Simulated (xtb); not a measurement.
xtb 6.7.1, GFN1-xTB: Nb(OH)4(Me) ([CH3][Nb]([OH])([OH])([OH])[OH]), 13 atoms. The geometry is a generated start, not checked to be a minimum at this level.

```
Item                                                                                                           Result
------------------------  -------------------------------------------------------------------------------------------
method                                                                                                       GFN1-xTB
--acc                                                                                                     1 (default)
--etemp (K)                                                                                             300 (default)
detailed input (--input)  none: ANC optimiser, Lindh (1995) Hessian, microcycle=20, maxdispl=1.0, hlow=0.01 (default)
basis functions                                                                                                    44
valence electrons                                                                                                  40
```

```xyz
13

Nb    -0.1620    -0.6559    -0.0858
O      1.5163    -1.1000    -0.6364
H      2.3568    -1.3831    -1.0005
O      0.2957    -1.0331     1.6418
H      0.6585    -1.3258     2.4816
O     -0.7027    -0.4678    -1.8082
H     -1.1902    -0.4032    -2.6319
O     -1.9082    -0.4409     0.4516
H     -2.6187    -0.4874     1.0939
C      0.3725     1.5613     0.1031
H      0.7825     1.9075    -0.8470
H      1.1187     1.6875     0.8893
H     -0.5193     2.1409     0.3485
```

Charge 0 and multiplicity 1 are set for this test and not shown to be the ground state.

The structure is relaxed from this start with --opt LEVEL for the levels crude, sloppy, loose, lax, normal, tight, vtight, extreme, once each. Up to the end of the extreme run atoms move by at most 0.36 Å along an axis.

Q: What is the loosest level that ends within 1 meV of the extreme run, and how many cycles does it take?

A: lax: 28 cycles against 44, ending 0.80 meV above.

| level | cycles | energy above the extreme run (meV) | gradient norm (eV/Å) |
|---|---|---|---|
| crude | 3 | 190 | 0.42 |
| sloppy | 17 | 18 | 0.23 |
| loose | 22 | 5.1 | 0.085 |
| lax | 28 | 0.80 | 0.097 |
| normal | 30 | 0.31 | 0.033 |
| tight | 34 | 0.059 | 0.018 |
| vtight | 42 | under 0.01 | 0.0051 |
| extreme | 44 | — | 0.0016 |
